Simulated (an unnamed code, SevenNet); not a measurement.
For SiS₂ (I-42d, No. 122, 6 atoms in the cell; start mp-7583; another space group than a measured phase of this formula), the machine-learned potential SevenNet-l3i5 (trained on PBE and PBE+U data) gives:

| Quantity | Result |
|---|---|
| lattice parameter a | 5.678 Å |
| lattice parameter c | 8.674 Å |

What does PBE-D4 in the unnamed code (PAW) give for the same quantities?


- lattice constant a: 5.396 Å (drops by 5.0 %)
- lattice parameter c: 8.766 Å (rises by 1.1 %)

Changes are worked out from the printed values.

Unless a cell is named, each level is at its own relaxed cell (SevenNet-l3i5 23.31, PBE-D4 21.27 Å³/atom).

Caveats: the relaxation could not lower the start's symmetry, so the cell can be a saddle point above a distorted one (SevenNet-l3i5, PBE-D4). The unnamed code's density-functional and Hartree–Fock values are scalar-relativistic unless marked +SOC, with PAW data made under PBE.

A start named mp-… is a Materials Project structure, which need not be a measured phase.

The unnamed code is a quantum-chemistry and plane-wave program.
